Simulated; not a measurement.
Start from HgSe in the zinc blende structure (space group F-43m, No. 216; a = 6.1333 Å).

One thing is altered: cell and atoms relaxed at a pressure of 7 GPa.

Levels (PAW): PBEsol (420 eV, no spin-orbit coupling); r2SCAN (500 eV, without spin-orbit coupling).

The geometry is relaxed with PBEsol.

```
Quantity          Result
---------------  -------
PBEsol pressure  7.0 GPa
```

Q: How does going to r2SCAN change the pressure?

A: The pressure goes up by 1.9 GPa (7.0 GPa → 8.9 GPa).

Single points use the geometry relaxed with PBEsol. Their cutoffs differ, which shifts pressures a little. Load acts through the strain it causes; cell and atoms are relaxed under it. Stability against distortions was not tested. Tetrahedral semiconductors of this kind turn to denser phases somewhere between about 1 and 50 GPa; those were not computed, so compressed cells here can lie past the real transition. All final runs are without spin polarisation.
